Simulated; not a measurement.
## Rock-salt ZrN

Method: PBE (PAW).

Settings: plane-wave cutoff 500 eV, 10×14×1 k mesh (along the axes of the cell as run), Fermi–Dirac smearing 0.05 eV, scalar-relativistic PAW data made under PBE.

Cell: relaxed at this level.

| Quantity | Result |
|---|---|
| surface energy of the (110) face | 2.59 J/m² |

The slab of 16 atoms is relaxed and unreconstructed.

Computing time: very roughly 30 core-minutes.
